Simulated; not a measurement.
Results of BLYP (plane waves, PAW) for chalcopyrite LiInTe2.

Settings: plane-wave cutoff 520 eV, 8×8×8 k mesh, Fermi–Dirac smearing 0.01 eV, scalar-relativistic PAW data made under PBE.

On both sides of the equilibrium volume: at 35.512 Å³/atom the pressure is 0.44 GPa and the direct gap at Γ 1.207 eV; at 36.961 Å³/atom they are -0.39 GPa and 1.124 eV. The fitted bulk modulus is 20.4 GPa.

### Question
Work out the volume deformation potential of this gap and its pressure coefficient, in two ways.

### Answer
a_V = dE_g/d ln V = (1.124 − 1.207)/ln(36.961/35.512) = -2.08 eV. Since dP = −B d ln V, dE_g/dP = −a_V/B = 102 meV/GPa. Straight from the pressures: (1.207 − 1.124)/(0.44 − (-0.39)) = 100 meV/GPa. At this level and over this range the gap at Γ widens under pressure.

Spin–orbit coupling is not included; with these elements it can move the gap by several tenths of an eV or more.

Note: the cell is over a tenth larger than the published one: the level's own overestimate first of all, though another phase or state, or a fault of the published cell, is possible; the bulk modulus comes from volumes at which shape and atoms were relaxed.
